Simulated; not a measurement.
Consider the surface energy of the Ir(100) slab, the mean of its two faces. Reaction: 6 Ir (fcc) → cell A.

Cell A: a slab of Ir (fcc, Fm-3m) cut along (100), 6 atoms, square cell of 2.74 Å (7.5 Å²), symmetry P4/nmm within 0.02 Å, 9.5 Å thick under 16 Å of vacuum, in-plane vectors held at the crystal's; planes from bottom to top: Ir × 6; all atoms within 0.5 Å of the crystal's sites, in a cell too small to show a reconstruction; spin state with PBE: run without spin, k-point mesh 17×17×1.
```
CELL_PARAMETERS angstrom
      2.73751     0.00000     0.00000
      0.00000     2.73751     0.00000
      0.00000     0.00000    25.67857
ATOMIC_POSITIONS crystal
  Ir 0.50000 0.50000 0.31503
  Ir 0.00000 0.00000 0.38627
  Ir 0.50000 0.50000 0.46221
  Ir 0.00000 0.00000 0.53779
  Ir 0.50000 0.50000 0.61373
  Ir 0.00000 0.00000 0.68497
```

Reference: Ir (fcc, Fm-3m), 1 atom in the cell, the relaxed perfect crystal repeated, atoms not moved again; spin state with PBE: run without spin, k-point mesh 17×17×24 on the run's own vectors.

Computed with an electronic-structure code (plane waves, PAW), its PAW set soft_1, cutoff 500 eV. The structures are at rest with PBE, within the held lattices; other levels are single points on them. Neutral cells; Fermi-Dirac smearing of at most 0.10 eV in the solids, energies taken to zero width. The lattices are those relaxed with PBE, so at other levels the solids can be strained. A dispersion term (D3(BJ), or D4 for r2SCAN) was computed beside these levels and is taken off wherever the name lacks it. Static lattices, no vibrational contributions. No structure search was made; lower ones may exist. The runs are scalar-relativistic, without spin-orbit coupling. No correction for cell size.

**Question.** What is the computed value (r2SCAN)?

**Answer.** 3.14 J/m², for 6 Ir (fcc) → cell A.

The program is an electronic-structure code.
